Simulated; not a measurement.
System: ZrH2 (I4/mmm, No. 139). Method: PBE-D3(BJ) (PAW).

Input:

Input:
```yaml
crystal:
  lattice:
    - [-1.7413728051, 1.7413728051, 2.1528997068]
    - [1.7413728051, -1.7413728051, 2.1528997068]
    - [1.7413728051, 1.7413728051, -2.1528997068]
  atoms:
    - { symbol: Zr, position: [0.0, 0.0, 0.0] }
    - { symbol: H, position: [0.75, 0.25, 0.5] }
    - { symbol: H, position: [0.25, 0.75, 0.5] }
basis:
  ecutwfc: 520
  ecutrho_ratio: 4
  xc_grid: 2
kpoints:
  mp_grid: { grid: [22, 22, 22] }
hamiltonian:
  xc: pbe
  dispersion: d3bj
  pseudopotentials: { kind: paw }
scf:
  occupations: { method: fermi_dirac, width: 0.05 }
output:
  forces: true
  stress: true
  eigenvalues: false
relax:
  f_tol: 0.004
  escape_saddle: false
  max_steps: 80
  cell: { stress_tol: 0.02, fix: [volume] }
```

The run printed, among other lines:

```
Relaxation: its limit of steps is 80 (relax.max_steps)
Crystal: 3 atoms, lattice volume = 26.114 Å³
Basis set: ecut = 520 eV, 701 PW (Γ), exchange–correlation on 50×50×50 points (8 copies of the dense FFT grid, shifted against one another)
Symmetry: 16 space group operations
Space group: I4/mmm (ITA 139), of the structure as read, at distance tolerance 3.0e-5 Å
k-points: 834 of 10648
Functional: x = pbe(κ = 0.804, μ = 0.2195149727645171), c = pbe(β = 0.06672455060314922)
SCF iter   1: F=—  HF=-4218.066431 eV  |F-HF|=—  |Δ(HF+E_count)|=         —  Δρ=2.76e-3  dr2=1.84e-3
SCF iter   2: F=—  HF=-4218.066620 eV  |F-HF|=—  |Δ(HF+E_count)|=   1.89e-4  Δρ=1.73e-3  dr2=7.86e-4
  ...
SCF 1 converged in 6 iterations: F = -4218.066714 eV  dr2 = 4.42e-10
Crystal: 3 atoms, lattice volume = 26.114 Å³
Basis set: ecut = 520 eV, 699 PW (Γ), exchange–correlation on 50×50×50 points (8 copies of the dense FFT grid, shifted against one another)
Initial density: handed on by an earlier stage of this run
SCF 2 converged in 3 iterations: F = -4218.066905 eV  dr2 = 1.37e-7
Crystal: 3 atoms, lattice volume = 26.114 Å³
SCF iter   3: F=—  HF=-4218.066908 eV  |F-HF|=—  |Δ(HF+E_count)|=   6.19e-9  Δρ=4.64e-6  dr2=1.72e-9
SCF iter   4: F=-4218.066908 eV  HF=-4218.066908 eV  |F-HF|=0.00e0  |Δ(HF+E_count)|=   1.23e-9  Δρ=9.25e-8  dr2=4.86e-13
SCF 3 converged in 4 iterations: F = -4218.066908 eV  dr2 = 4.86e-13
SCF converged after 4 iterations
Free energy (F): -4218.066908 eV
Internal energy: -4218.062391 eV  (E = F + TS)
E sigma→0 (E₀):  -4218.064649 eV
--- Forces (eV/Å), atoms counted from 1 ---
  atom   1  Zr    -0.00000000     0.00000000     0.00000000
  atom   2  H     -0.00000000     0.00000000     0.00000000
  atom   3  H     -0.00000000     0.00000000     0.00000000
--- Stress (GPa, compression-positive) ---
        2.875595       0.000000       0.000000
        0.000000       2.875595       0.000000
        0.000000      -0.000000       2.889563
  P = ⅓ Tr σ = 2.8803 GPa (28.803 kbar)
```

The cell is one volume of an energy–volume scan, off the minimum.

Note: the relaxation could not lower the start's symmetry, so the cell can be a saddle point above a distorted one. Note: the volume lies 6 % below that of the published cell.

Computing time: very roughly 60 core-seconds.

The program is a quantum-chemistry and plane-wave code.
